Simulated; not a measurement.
## Si on the Al site (broken-bond start) in zinc-blende AlP

The numbers are results of PBE, PAW (plane waves to 420 eV), not measurements. Cell: 64 sites, 2×2×2; final energies on a 2×2×2 shifted mesh. Sites at the start: the Al site; started 0.95 Å off site, one bond broken. Energies of charged states are corrected for periodic images (point charge plus alignment at distant sites). Dielectric constants: PBE linear response of the host. Host gap at this level: 1.63 eV. Finite-size and sampling errors can reach tenths of an eV here. PBE underestimates the host's gap, which shifts levels and can delocalise carriers. Spin–orbit coupling is left out. Each state is the lowest found from its start.

Formation energies E_f are given with the Fermi level at the valence-band maximum. Chemical conditions: P-rich (Δμ(Al) = -1.26 eV, Δμ(Si) = -0.45 eV, bounded by SiP2 (Pbam); only phases computed here count, gases as isolated molecules at 0 K). Reference phases: Al: fcc Al, Si: silicon.

```tsv
charge	moment (μB)	largest move off a lattice site (Å)	image correction with alignment (eV)	E_f, P-rich (eV)
+1	not spin-polarised	0.08	0.18	-0.69
0*	fractional	0.07	–	–
−1†	not spin-polarised	1.26	0.15	–
```

* At this level the carrier isn't localised at the defect: at charge 0 electrons occupy the conduction band. Such a state is shallow or no state of the defect, and this cell gives it no level.

† Not settled in this cell, so no level is given: charge −1: level within 0.1 eV of a band edge or past it.

No other site or start that was run ended lower by more than 0.1 eV.

Flagged in the runs: a strain field that reaches the edge of the cell.
